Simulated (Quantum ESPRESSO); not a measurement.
Output of a Quantum ESPRESSO run (abridged):

```
     file Mg.pbe-n-kjpaw_psl.0.3.0.UPF: wavefunction(s)  3S renormalized
     file O.pbe-n-kjpaw_psl.0.1.UPF: wavefunction(s)  2P renormalized
     G-vector sticks info
     --------------------
     sticks:   dense  smooth     PW     G-vecs:    dense   smooth      PW
     Sum        2337    1177    341                77169    27291    4207

     bravais-lattice index     =            6
     lattice parameter (alat)  =       8.1571  a.u.
     unit-cell volume          =     494.9737 (a.u.)^3
     number of atoms/cell      =            6
     number of atomic types    =            3
     number of electrons       =        58.00
     number of Kohn-Sham states=           35
     kinetic-energy cutoff     =      55.0000  Ry
     charge density cutoff     =     440.0000  Ry
     scf convergence threshold =      1.0E-11
     mixing beta               =       0.7000
     number of iterations used =            8  plain     mixing
     Exchange-correlation= PBESOL
                           (   1   4  10   8   0   0   0)

     crystal axes: (cart. coord. in units of alat)
               a(1) = (   1.000000   0.000000   0.000000 )
               a(2) = (   0.000000   1.000000   0.000000 )
               a(3) = (   0.000000   0.000000   0.911942 )

     reciprocal axes: (cart. coord. in units 2 pi/alat)
               b(1) = (  1.000000  0.000000  0.000000 )
               b(2) = (  0.000000  1.000000  0.000000 )
               b(3) = (  0.000000  0.000000  1.096561 )

     ./Mg.pbe-n-kjpaw_psl.0.3.0.UPF
     Pseudo is Projector augmented-wave + core cor, Zval =  2.0
     Shape of augmentation charge: PSQ
     Using radial grid of 1129 points,  4 beta functions with:
     Q(r) pseudized with 0 coefficients

     ./Cu_pbe_v1.2.uspp.F.UPF
     Pseudo is Ultrasoft + core correction, Zval = 19.0
     Using radial grid of  867 points,  6 beta functions with:
   [... lines left out ...]
         6        O      tau(   6) = (   0.0000000   0.0000000   0.4559711  )

   Crystallographic axes

     site n.     atom                  positions (cryst. coord.)
         1        Mg     tau(   1) = (  0.0000000  0.0000000  0.0000000  )
         2        Cu     tau(   2) = (  0.0000000  0.5000000  0.5000000  )
         3        Cu     tau(   3) = (  0.5000000  0.0000000  0.5000000  )
         4        O      tau(   4) = (  0.0000000  0.5000000  0.0000000  )
         5        O      tau(   5) = (  0.5000000  0.0000000  0.0000000  )
         6        O      tau(   6) = (  0.0000000  0.0000000  0.5000000  )

     number of k points=    18  Fermi-Dirac smearing, width (Ry)=  0.0073
                       cart. coord. in units 2pi/alat
        k(    1) = (   0.0000000   0.0000000   0.0000000), wk =   0.0160000
        k(    2) = (   0.0000000   0.0000000   0.2193121), wk =   0.0320000
        k(    3) = (   0.0000000   0.0000000   0.4386243), wk =   0.0320000
   [... 15 lines left out ...]

     Dense  grid:    77169 G-vectors     FFT dimensions: (  60,  60,  50)

     Smooth grid:    27291 G-vectors     FFT dimensions: (  40,  40,  36)

     Initial potential from superposition of free atoms

     starting charge      55.9991, renormalised to      58.0000
     Self-consistent Calculation

     iteration #  1     ecut=    55.00 Ry     beta= 0.70
     Davidson diagonalization with overlap

---- Real-time Memory Report at c_bands before calling an iterative solver
           291 MiB given to the printing process from OS
            86 MiB allocation reported by mallinfo(arena+hblkhd)
------------------
     ethr =  1.00E-02,  avg # of iterations =  3.4

     total energy              =    -960.56254205 Ry
     estimated scf accuracy    <       3.69507231 Ry

     iteration #  2     ecut=    55.00 Ry     beta= 0.70
     Davidson diagonalization with overlap

---- Real-time Memory Report at c_bands before calling an iterative solver
           340 MiB given to the printing process from OS
           112 MiB allocation reported by mallinfo(arena+hblkhd)
------------------
     ethr =  6.37E-03,  avg # of iterations =  3.5

     total energy              =    -961.41753456 Ry
     estimated scf accuracy    <      16.69403998 Ry

     iteration #  3     ecut=    55.00 Ry     beta= 0.70
   [... lines left out ...]
------------------
     ethr =  6.37E-03,  avg # of iterations =  2.3

     total energy              =    -962.98158711 Ry
     estimated scf accuracy    <       1.65935071 Ry

   [... 11 blocks of this kind left out ...]

     iteration # 15     ecut=    55.00 Ry     beta= 0.70
     Davidson diagonalization with overlap

---- Real-time Memory Report at c_bands before calling an iterative solver
           346 MiB given to the printing process from OS
           118 MiB allocation reported by mallinfo(arena+hblkhd)
------------------
     ethr =  1.00E-13,  avg # of iterations =  3.4

     total energy              =    -963.09531598 Ry
     estimated scf accuracy    <          2.6E-11 Ry

     iteration # 16     ecut=    55.00 Ry     beta= 0.70
     Davidson diagonalization with overlap

---- Real-time Memory Report at c_bands before calling an iterative solver
           346 MiB given to the printing process from OS
           118 MiB allocation reported by mallinfo(arena+hblkhd)
------------------
     ethr =  1.00E-13,  avg # of iterations =  1.0
     End of self-consistent calculation

          k = 0.0000 0.0000 0.0000 (  3381 PWs)   bands (ev):

  -105.5402-105.5396 -63.0987 -63.0979 -62.9539 -62.9539 -62.7792 -62.7792
   -11.9860 -10.3135 -10.0242   1.7019   1.7019   1.7671   3.7426   3.8678
     3.9468   4.1288   4.1288   4.3537   4.5115   4.5115   4.6050   4.6050
     4.6135   4.8083   4.9505   4.9541   5.5513   5.5513   7.6979  13.2499
    14.8013  14.9670  14.9670

     occupation numbers
     1.0000   1.0000   1.0000   1.0000   1.0000   1.0000   1.0000   1.0000
     1.0000   1.0000   1.0000   1.0000   1.0000   1.0000   1.0000   1.0000
     1.0000   1.0000   1.0000   1.0000   1.0000   1.0000   1.0000   1.0000
     1.0000   1.0000   1.0000   1.0000   0.9999   0.9999   0.0000   0.0000
     0.0000   0.0000   0.0000

          k = 0.0000 0.0000 0.2193 (  3417 PWs)   bands (ev):

  -105.5402-105.5396 -63.0987 -63.0979 -62.9539 -62.9539 -62.7792 -62.7792
   -11.8837 -10.3342  -9.9495   1.4462   1.8227   1.8227   2.5811   3.3355
     3.5015   3.5015   3.9046   3.9546   4.1706   4.1706   4.6523   4.9546
     5.1124   5.1810   5.1810   5.8034   5.9806   5.9806   8.9794  14.1087
    14.5246  14.5246  14.8065

     occupation numbers
     1.0000   1.0000   1.0000   1.0000   1.0000   1.0000   1.0000   1.0000
     1.0000   1.0000   1.0000   1.0000   1.0000   1.0000   1.0000   1.0000
     1.0000   1.0000   1.0000   1.0000   1.0000   1.0000   1.0000   1.0000
     1.0000   1.0000   1.0000   0.9992   0.9955   0.9955   0.0000   0.0000
     0.0000   0.0000   0.0000

   [... 16 blocks of this kind left out ...]

     the Fermi energy is     6.5206 ev

!    total energy              =    -963.09531598 Ry
     estimated scf accuracy    <          4.0E-13 Ry
     smearing contrib. (-TS)   =      -0.00927883 Ry
     internal energy E=F+TS    =    -963.08603715 Ry

     The total energy is F=E-TS. E is the sum of the following terms:
     one-electron contribution =    -783.38029071 Ry
     hartree contribution      =     415.73644124 Ry
     xc contribution           =    -100.09975117 Ry
     ewald contribution        =    -437.50000029 Ry
     one-center paw contrib.   =     -57.84243623 Ry
      -> PAW hartree energy AE =      77.81610957 Ry
      -> PAW hartree energy PS =     -77.45313663 Ry
      -> PAW xc energy AE      =     -80.25356478 Ry
      -> PAW xc energy PS      =      22.04815561 Ry
      -> total E_H with PAW    =     416.09941419 Ry
      -> total E_XC with PAW   =    -158.30516034 Ry

     convergence has been achieved in  16 iterations

     Forces acting on atoms (cartesian axes, Ry/au):

     atom    1 type  1   force =     0.00000000    0.00000000    0.00000000
   [... zero for the other atoms too ...]

     Total force =     0.000000     Total SCF correction =     0.000000

          total   stress  (Ry/bohr**3)                   (kbar)     P=     -115.75
  -0.00058549   0.00000000   0.00000000          -86.13        0.00        0.00
   0.00000000  -0.00058549   0.00000000            0.00      -86.13        0.00
   0.00000000   0.00000000  -0.00118966            0.00        0.00     -175.00

   JOB DONE.
```

Question: What input produced this log?

Answer: Other spellings and defaults could give the same log, and not every line can be read from it. The input that was run (DFT, PBEsol, plane waves, SSSP 1.1.2 efficiency (PBE) pseudopotentials):

```fortran
&CONTROL
  calculation = 'scf',
  prefix = 'mgcu2o3',
  outdir = './tmp',
  pseudo_dir = './',
  verbosity = 'high',
  tprnfor = .true.,
  tstress = .true.,
/
&SYSTEM
  ibrav = 6,
  celldm(1) = 8.157146436,
  celldm(3) = 0.91194224311,
  nat = 6,
  ntyp = 3,
  ecutwfc = 55,
  ecutrho = 440,
  occupations = 'smearing',
  smearing = 'fd',
  degauss = 0.0073499,
  input_dft = 'pbesol',
/
&ELECTRONS
  conv_thr = 1.0e-11,
/
ATOMIC_SPECIES
Mg    24.3050  Mg.pbe-n-kjpaw_psl.0.3.0.UPF
Cu    63.5460  Cu_pbe_v1.2.uspp.F.UPF
O     15.9990  O.pbe-n-kjpaw_psl.0.1.UPF
ATOMIC_POSITIONS {crystal}
Mg    0.000000000    0.000000000    0.000000000
Cu    0.000000000    0.500000000    0.500000000
Cu    0.500000000    0.000000000    0.500000000
O     0.000000000    0.500000000    0.000000000
O     0.500000000    0.000000000    0.000000000
O     0.000000000    0.000000000    0.500000000
K_POINTS {automatic}
5 5 5  0 0 0
```

The starting cell comes from a database of computed structures (which also holds hypothetical and non-ambient phases and stackings), without a prior relaxation at this level. Its lattice was rescaled by a random factor within 2.5 % of one. Spin polarisation is off, so a magnetic state, if there is one, cannot be reached. With a pressure of about -12 GPa the cell is away from its equilibrium volume at this level. The run gives no clean gap (levels at the Fermi energy touch, overlap or are partly filled at this smearing), which alone does not show that the compound is a metal.
